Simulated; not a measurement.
# AlP (zinc blende type) under epitaxial strain on (001)

In-plane vectors held, the normal and the atoms relaxed at PBE; strains carry about 0.1 % of mesh error. Materials are held in the type named, stable or not.

Values marked by level come from PBE (plane waves to 420 eV, PAW); PBE with spin-orbit coupling (plane waves to 420 eV, PAW); HSE06 (plane waves to 420 eV, PAW); HSE06 with spin-orbit coupling (plane waves to 420 eV, PAW). Geometries and values that name no level are of the first. Values not marked SOC have no spin–orbit coupling; PBE gaps are too small against experiment. HSE06 ran on meshes of its own (5×5×4, 5×5×3, 4×4×3); its edges and gaps are taken over the mesh and over extra points off it, mostly where PBE has its edges.

```csv
in-plane lattice of,strain a1 (%),strain a2 (%),strain along the normal (%),PBE gap (eV),HSE06 gap (eV),HSE06+SOC gap (eV)
Si -3 %,-3.64,-3.64,+3.40,1.31,1.99,1.96
Si -2 %,-2.65,-2.65,+2.49,1.40,2.08,2.06
Si -1 %,-1.66,-1.66,+1.56,1.49,2.17,2.15
Si,-0.66,-0.66,+0.60,1.58,2.26,2.24
AlP +1 %,+1.01,+1.01,-1.02,1.52,2.20,2.20
Si +2 %,+1.32,+1.32,___,1.49,2.17,2.16
Si +3 %,+2.32,+2.32,___,1.39,2.06,2.06
GaAs,+4.35,+4.35,-4.48,1.21,1.87,1.87
```

Question: What belongs in the gaps?

Answer: 
- Si +2 %, strain along the normal (%): -1.33
- Si +3 %, strain along the normal (%): -2.34
